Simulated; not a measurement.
Output of an unnamed-code run (abridged):

```
WARN dft: RAYON_NUM_THREADS=1 ignored (pool sized by the plan → 1); use --threads N
Pseudopotentials: kind: paw
Pseudopotential: In, paw, valence charge 13
Pseudopotential: Hg, paw, valence charge 20
Pseudopotential: Te, paw, valence charge 16
Crystal: 7 atoms, lattice volume = 257.927 Å³
Basis set: ecut = 420 eV, 4989 PW (Γ), exchange–correlation on 108×108×108 points (8 copies of the dense FFT grid, shifted against one another)
Bands: 66, of which v1, the nominal top of the filled ones, is band 55 counted from 1 (54 counted from 0)
Symmetry: 2 space group operations
Space group: C2 (ITA 5), of the structure as read, at distance tolerance 6.4e-5 Å
k-points: 10 of 27 (time reversal used)
PAW frozen core: In, regenerated for the run's functional, and the local potential with it
PAW frozen core: Hg, regenerated for the run's functional, and the local potential with it
PAW frozen core: Te, regenerated for the run's functional, and the local potential with it
Initial density: superposition of atomic densities (neutral atoms: chi_scale 0, normalization atom), corrected by the library's trained network
Initial wavefunctions: pseudopotential atomic-orbital guess
Eigensolver: davidson
Functional: x = pbesol(κ = 0.804, μ = 0.12345679012345678), c = pbesol(β = 0.046)
SCF iter   1: F=—  HF=-52326.562496 eV  |F-HF|=—  |Δ(HF+E_count)|=         —  Δρ=2.68e-3  dr2=2.10e-2  ethr=1.77e-3  ⟨swp⟩=5.0  Hψ=2047  notcnv=0  defer=83
all-band conjugate gradients solve this SCF's bands
preconditioner: auto → Resta (q_TF=auto, 2.367 Å⁻¹)
SCF iter   2: F=—  HF=-52326.556990 eV  |F-HF|=—  |Δ(HF+E_count)|=   5.51e-3  Δρ=1.12e-3  dr2=4.02e-3  ethr=1.90e-5  ⟨swp⟩=2.2  Hψ=1092  notcnv=0  defer=90
SCF iter   3: F=—  HF=-52326.556984 eV  |F-HF|=—  |Δ(HF+E_count)|=   6.18e-6  Δρ=2.77e-4  dr2=2.86e-4  ethr=3.65e-6  ⟨swp⟩=3.0  Hψ=1153  notcnv=0  defer=90
SCF iter   4: F=—  HF=-52326.557193 eV  |F-HF|=—  |Δ(HF+E_count)|=   2.09e-4  Δρ=1.06e-4  dr2=5.85e-5  ethr=2.60e-7  ⟨swp⟩=2.0  Hψ=1133  notcnv=0  defer=90
SCF iter   5: F=—  HF=-52326.557144 eV  |F-HF|=—  |Δ(HF+E_count)|=   4.91e-5  Δρ=3.11e-5  dr2=3.55e-6  ethr=5.32e-8  ⟨swp⟩=2.0  Hψ=1133  notcnv=0  defer=48
SCF iter   6: F=—  HF=-52326.557150 eV  |F-HF|=—  |Δ(HF+E_count)|=   5.52e-6  Δρ=1.25e-5  dr2=3.94e-7  ethr=3.22e-9  ⟨swp⟩=2.0  Hψ=933  notcnv=0  defer=51
SCF iter   7: F=-52326.557150 eV  HF=-52326.557150 eV  |F-HF|=3.51e-8  |Δ(HF+E_count)|=   4.58e-7  Δρ=3.17e-6  dr2=2.92e-8  ethr=9.09e-11  ⟨swp⟩=14.2  Hψ=3695  notcnv=0
SCF 1 converged in 7 iterations: F = -52326.557150 eV  dr2 = 2.92e-8
SCF converged after 7 iterations
Free energy (F): -52326.557150 eV
Harris-Foulkes:  -52326.557150 eV  (|F-HF|=3.51e-8)
Internal energy: -52326.557150 eV  (E = F + TS)
E sigma→0 (E₀):  -52326.557150 eV
Fermi energy:    6.518302 eV
--- Per-component energies (eV) ---
  E_band       = -1828.998689
  E_kinetic    = 1809.153548
  E_local      = -12302.535730  (includes V_loc(G=0)·N_el)
  E_nonlocal   = -417.498135
  E_hartree    = 6263.629516
  E_xc         = -1135.753099
  E_vxc        = -873.364422  (∫ρ·V_xc dr)
  E_paw        = -36308.800340  (= ΣΔE_a)
  E_vpaw       = -2572.018842  (= ΣTr[D̂ρ^β])
  E_aug_tail   = 0.000158  (compensation charges beyond the density's cutoff)
  E_ewald      = -10237.052785
  E_core_change = 2.299717  (= ΣΔE_core)
  E_smearing   = -0.000000  (= −TS)
  E_closure    = -0.000000  (closes the sum)
  Σ components = -52326.557150   (vs F -52326.557150, Δ=0.00e0)
--- Forces (eV/Å), atoms counted from 1 ---
  atom   1  In    -0.00000000     0.00000000    -0.23758773
  atom   2  In     0.00000000     0.00000000     0.05792805
  atom   3  Hg     0.00000000     0.00000000     0.04326796
  atom   4  Te     0.03148440     0.08986332    -0.00503792
  atom   5  Te    -0.00666582     0.06429530     0.07323477
  atom   6  Te    -0.03148440    -0.08986332    -0.00503792
  atom   7  Te     0.00666582    -0.06429530     0.07323477
  max |Σ_I F_I| component: 1.99e-6 eV/Å
--- Stress (GPa, compression-positive) ---
       -1.475924      -0.174125      -0.000000
       -0.174125      -1.489828       0.000000
       -0.000000       0.000000      -1.594507
  P = ⅓ Tr σ = -1.5201 GPa (-15.201 kbar)
  The stress holds the Pulay correction. Without it, at fixed plane waves, as pw.x and ABINIT print it: P = -1.5473 GPa
--- Band table (eV; the first three rows and the last of 10) ---
  k-point 0: bands = ["-107.9444", "-56.3508", "-56.3383", "-56.3381", "-29.7193", "-29.7184", "-29.7164", "-29.7163", "-29.6653", "-29.6648", "-29.6638", "-29.6635", "-29.6549", "-29.6544", "-29.6367", "-29.6363", "-29.6210", "-29.6205", [...]
  k-point 1: bands = ["-107.9444", "-56.3508", "-56.3383", "-56.3381", "-29.7190", "-29.7187", "-29.7164", "-29.7163", "-29.6651", "-29.6649", "-29.6638", "-29.6636", "-29.6549", "-29.6545", "-29.6366", "-29.6364", "-29.6209", "-29.6207", [...]
  k-point 2: bands = ["-107.9444", "-56.3508", "-56.3383", "-56.3381", "-29.7191", "-29.7186", "-29.7164", "-29.7163", "-29.6652", "-29.6649", "-29.6638", "-29.6636", "-29.6549", "-29.6544", "-29.6366", "-29.6364", "-29.6209", "-29.6206", [...]
  k-point 9: bands = ["-107.9444", "-56.3508", "-56.3383", "-56.3381", "-29.7191", "-29.7186", "-29.7164", "-29.7163", "-29.6652", "-29.6649", "-29.6638", "-29.6636", "-29.6549", "-29.6544", "-29.6366", "-29.6364", "-29.6209", "-29.6206", [...]
```

The structure:

```xyz
7
Lattice="-3.1919 3.1919 6.3289 3.1919 -3.1919 6.3289 3.1919 3.1919 -6.3289" Properties=species:S:1:pos:R:3 pbc="T T T"
In     3.1919     0.0000     3.2144
In     0.0000     0.0000     6.3289
Hg     0.0000     0.0000     0.0000
Te     1.4761     4.6331     1.7325
Te     1.4412     1.7158     4.5964
Te     1.7158    -1.4412     8.0613
Te     1.7508     1.4761    -1.7325
```

Reconstruct the input of this run.

Other spellings and defaults could give the same log, and not every line can be read from it. The input that was run (DFT, PBEsol, plane waves, default PAW files made with PBE):

Unnamed-code input:
```yaml
# In2HgTe4
crystal:
  lattice:
    - [-3.191945, 3.191945, 6.328857]
    - [3.191945, -3.191945, 6.328857]
    - [3.191945, 3.191945, -6.328857]
  atoms:
    - { symbol: In, position_ang: [3.191945, 0.000000, 3.214426] }
    - { symbol: In, position_ang: [0.000000, 0.000000, 6.328857] }
    - { symbol: Hg, position_ang: [0.000000, 0.000000, 0.000000] }
    - { symbol: Te, position_ang: [1.476147, 4.633108, 1.732461] }
    - { symbol: Te, position_ang: [1.441163, 1.715798, 4.596396] }
    - { symbol: Te, position_ang: [1.715798, -1.441163, 8.061318] }
    - { symbol: Te, position_ang: [1.750782, 1.476147, -1.732461] }
basis:
  ecutwfc: 420.0 eV
kpoints:
  mp_grid: { grid: [3, 3, 3] }
hamiltonian:
  xc: pbesol
  pseudopotentials: { kind: paw }
scf:
  occupations: { method: fixed }
output:
  forces: true
  eigenvalues: true
  stress: true
```

The starting cell comes from a database of computed structures (which also holds hypothetical and non-ambient phases and stackings), without a prior relaxation at this level. Its lattice was rescaled by up to half a per cent. One atom was moved a little off its site on purpose. Spin-orbit coupling is off. The unnamed code's pressure includes its estimate of the finite-basis (Pulay) stress.

The unnamed code is a quantum-chemistry and plane-wave program.
